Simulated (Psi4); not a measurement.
Psi4 1.11, B3LYP/cc-pvdz: O=C(c1ccc[se]1)c1scc2c1OCCO2, 24 atoms. The geometry is a generated start, not checked to be a minimum at this level.

```
Item                                             Result
-----------------------  ------------------------------
task                                             energy
method                                            b3lyp
basis                                           cc-pvdz
scf_type                                   df (default)
guess                    auto, which took SAD (default)
diis_max_vecs                              10 (default)
scf_initial_accelerator                 adiis (default)
e_convergence                           1e-06 (default)
d_convergence                           1e-06 (default)
dft_radial_points                          75 (default)
dft_spherical_points                      302 (default)
basis functions                                     281
grid points                                      495270
```

On 4 threads. Build: conda-forge: OpenMP (LLVM), MKL, Libint2. Single runs; times are not shown.

Values of memory tried: 8 GB, 4 GB, 2 GB, 1 GB, 0.5 GB, 0.3 GB.

What happens as the memory setting falls?

It runs down to 0.3 GB, the lowest tried, with the same result. At 8 GB: SCF: fitted integrals in core. From 1 GB down: SCF: fitted integrals on disk.

```
memory                           path  peak memory
------  -----------------------------  -----------
8 GB    SCF: fitted integrals in core      3.7 GiB
4 GB    SCF: fitted integrals in core      2.5 GiB
2 GB    SCF: fitted integrals in core      2.0 GiB
1 GB    SCF: fitted integrals on disk      1.4 GiB
0.5 GB  SCF: fitted integrals on disk      1.0 GiB
0.3 GB  SCF: fitted integrals on disk     0.88 GiB
```

Peak memory is the kernel's count for the largest process, libraries included and scratch files not. The peak passes the setting at 2 GB, 1 GB, 0.5 GB, 0.3 GB: it is no hard cap.
